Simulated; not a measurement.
Cell and atoms of liquid or glassy (it is in mid-quench) Ge$_{24}$N$_{32}$: The frame is taken from the quench, at a set temperature of 1125 K (mean kinetic temperature of the ramp that ends there 1314 K), run with the CHGNet potential and a short-range wall. N atoms were pushed apart under 1.9 Å during the dynamics, to hinder bonds among them. The volume is set by the preparation, not predicted. It is a model cell: composition and starting density were chosen by hand, and all elements were melted together. Levels lie close to the Fermi energy in this frame, and no moments were tried. The stretch lasted under a few ps.

```xyz
56
Lattice="9.2727 0.0000 0.0000 0.0000 9.2727 0.0000 0.0000 0.0000 9.2727" Properties=species:S:1:pos:R:3 pbc="T T T"
Ge     0.5439     4.1979     3.0849
Ge     1.7078     1.9731     6.3910
Ge     8.3103     2.4715     4.9047
Ge     2.4852     8.5489     1.8068
Ge     8.8828     8.3389     7.1257
Ge     4.0925     6.0815     3.9484
Ge     1.7136     6.7647     4.8843
Ge     3.0614     4.5994     1.3409
Ge     8.6240     8.7338     0.6719
Ge     4.9511     8.7307     8.7015
Ge     5.2118     3.1269     2.0472
Ge     1.3614     6.5183     0.1886
Ge     0.6315     1.3931     2.4111
Ge     8.2493     8.5511     4.2533
Ge     5.0429     1.3895     5.9597
Ge     7.7380     5.9264     8.1787
Ge     4.3201     2.6065     8.2319
Ge     3.8905     5.7471     7.3315
Ge     5.2582     9.0346     3.1659
Ge     6.1860     4.4051     5.7973
Ge     2.9047     1.7010     3.6493
Ge     1.7926     0.9874     8.8186
Ge     0.3451     4.9937     6.2145
Ge     5.7289     7.6870     6.0051
N      1.6089     0.0103     3.4682
N      7.8162     4.7403     6.8119
N      3.6455     7.6107     3.0709
N      0.9238     7.8463     1.2186
N      7.0523     3.4063     2.1040
N      7.8453     7.9550     2.6394
N      0.6301     3.1348     5.5424
N      0.5339     5.6770     4.3939
N      1.3491     5.0475     1.4936
N      0.2783     1.1842     0.8061
N      2.4138     2.4765     8.1931
N      3.3794     2.1114     5.4181
N      7.6818     7.8984     5.8453
N      5.6929     6.0937     4.7832
N      5.4557     1.0695     7.8481
N      8.6471     1.2356     3.8290
N      4.7206     1.5508     2.9215
N      3.2780     9.0965     9.2625
N      6.4543     8.2503     2.1169
N      8.1140     3.4935     3.2029
N      3.2001     5.7788     5.5392
N      6.3628     2.5478     5.4086
N      7.6632     8.1113     8.7370
N      4.1893     3.2671     0.6283
N      1.7576     2.8265     2.5569
N      4.8406     7.3565     7.5426
N      3.1628     6.1718     9.0296
N      0.3612     6.3635     7.6487
N      5.3856     9.1255     5.0621
N      0.8252     0.3516     7.0034
N      4.9718     4.1919     7.2713
N      4.1531     4.6352     2.7203
```

Computed with PBE, scalar-relativistic without spin-orbit coupling (plane waves to 420 eV, PAW). Sampling: the zone centre alone; Fermi-Dirac width 0.1 eV; no spin polarisation. One k-point is coarse where levels lie close to the Fermi energy, as here: forces can move by some tenths of an eV/Å on a denser mesh.

What static pressure (without the ions' kinetic part) does the frame have on this sampling and cutoff?

3.98 GPa

List the forces that the calculation returns.


```json
[
 {"atom": "Ge1", "Fx": "1.49", "Fy": "2.92", "Fz": "-1.58"},
 {"atom": "Ge2", "Fx": "1.87", "Fy": "-0.56", "Fz": "0.60"},
 {"atom": "Ge3", "Fx": "-4.54", "Fy": "2.63", "Fz": "1.45"},
 {"atom": "Ge4", "Fx": "1.69", "Fy": "-0.54", "Fz": "1.78"},
 {"atom": "Ge5", "Fx": "-0.52", "Fy": "-1.12", "Fz": "1.27"},
 {"atom": "Ge6", "Fx": "1.83", "Fy": "-2.37", "Fz": "-1.88"},
 {"atom": "Ge7", "Fx": "2.42", "Fy": "5.69", "Fz": "1.64"},
 {"atom": "Ge8", "Fx": "0.29", "Fy": "0.45", "Fz": "-2.88"},
 {"atom": "Ge9", "Fx": "2.21", "Fy": "1.19", "Fz": "5.45"},
 {"atom": "Ge10", "Fx": "1.19", "Fy": "0.56", "Fz": "1.47"},
 {"atom": "Ge11", "Fx": "1.77", "Fy": "0.56", "Fz": "3.10"},
 {"atom": "Ge12", "Fx": "1.07", "Fy": "-4.02", "Fz": "-2.14"},
 {"atom": "Ge13", "Fx": "-0.10", "Fy": "-0.57", "Fz": "6.01"},
 {"atom": "Ge14", "Fx": "1.78", "Fy": "1.89", "Fz": "0.51"},
 {"atom": "Ge15", "Fx": "0.87", "Fy": "0.02", "Fz": "-0.36"},
 {"atom": "Ge16", "Fx": "-0.87", "Fy": "-0.63", "Fz": "2.64"},
 {"atom": "Ge17", "Fx": "0.70", "Fy": "1.32", "Fz": "0.29"},
 {"atom": "Ge18", "Fx": "-0.24", "Fy": "-0.22", "Fz": "1.13"},
 {"atom": "Ge19", "Fx": "-1.99", "Fy": "0.38", "Fz": "1.30"},
 {"atom": "Ge20", "Fx": "-0.12", "Fy": "-0.36", "Fz": "1.29"},
 {"atom": "Ge21", "Fx": "1.18", "Fy": "-0.44", "Fz": "0.07"},
 {"atom": "Ge22", "Fx": "-1.14", "Fy": "-3.22", "Fz": "0.76"},
 {"atom": "Ge23", "Fx": "-1.59", "Fy": "-1.14", "Fz": "-0.15"},
 {"atom": "Ge24", "Fx": "1.80", "Fy": "-2.89", "Fz": "-1.29"},
 {"atom": "N25", "Fx": "2.30", "Fy": "2.59", "Fz": "-2.92"},
 {"atom": "N26", "Fx": "-0.28", "Fy": "-0.55", "Fz": "-2.82"},
 {"atom": "N27", "Fx": "0.39", "Fy": "1.47", "Fz": "-0.84"},
 {"atom": "N28", "Fx": "-0.92", "Fy": "0.27", "Fz": "-0.63"},
 {"atom": "N29", "Fx": "3.53", "Fy": "0.51", "Fz": "1.65"},
 {"atom": "N30", "Fx": "-2.85", "Fy": "0.22", "Fz": "-4.07"},
 {"atom": "N31", "Fx": "-0.54", "Fy": "1.46", "Fz": "0.61"},
 {"atom": "N32", "Fx": "-3.28", "Fy": "-4.19", "Fz": "-2.00"},
 {"atom": "N33", "Fx": "-1.95", "Fy": "0.87", "Fz": "-0.30"},
 {"atom": "N34", "Fx": "-1.77", "Fy": "-1.25", "Fz": "-5.81"},
 {"atom": "N35", "Fx": "-0.16", "Fy": "1.63", "Fz": "-3.33"},
 {"atom": "N36", "Fx": "-1.76", "Fy": "-0.68", "Fz": "0.26"},
 {"atom": "N37", "Fx": "-0.08", "Fy": "0.14", "Fz": "0.21"},
 {"atom": "N38", "Fx": "2.29", "Fy": "0.27", "Fz": "1.83"},
 {"atom": "N39", "Fx": "-1.18", "Fy": "1.55", "Fz": "-1.13"},
 {"atom": "N40", "Fx": "-0.26", "Fy": "-5.48", "Fz": "-1.83"},
 {"atom": "N41", "Fx": "-1.78", "Fy": "-1.15", "Fz": "0.36"},
 {"atom": "N42", "Fx": "-3.60", "Fy": "0.66", "Fz": "3.16"},
 {"atom": "N43", "Fx": "2.71", "Fy": "-0.70", "Fz": "0.18"},
 {"atom": "N44", "Fx": "-3.88", "Fy": "0.11", "Fz": "-1.93"},
 {"atom": "N45", "Fx": "-2.15", "Fy": "0.02", "Fz": "1.19"},
 {"atom": "N46", "Fx": "2.30", "Fy": "1.97", "Fz": "-0.49"},
 {"atom": "N47", "Fx": "-0.92", "Fy": "-0.33", "Fz": "-4.37"},
 {"atom": "N48", "Fx": "0.00", "Fy": "-0.27", "Fz": "-0.99"},
 {"atom": "N49", "Fx": "0.99", "Fy": "-0.62", "Fz": "1.81"},
 {"atom": "N50", "Fx": "1.04", "Fy": "-0.52", "Fz": "-1.88"},
 {"atom": "N51", "Fx": "-1.15", "Fy": "-1.80", "Fz": "0.94"},
 {"atom": "N52", "Fx": "0.40", "Fy": "1.08", "Fz": "1.22"},
 {"atom": "N53", "Fx": "-0.54", "Fy": "0.50", "Fz": "-1.71"},
 {"atom": "N54", "Fx": "1.95", "Fy": "2.09", "Fz": "1.53"},
 {"atom": "N55", "Fx": "-0.71", "Fy": "0.33", "Fz": "-0.22"},
 {"atom": "N56", "Fx": "0.82", "Fy": "0.28", "Fz": "1.83"}
]
```
(forces in eV/Å)
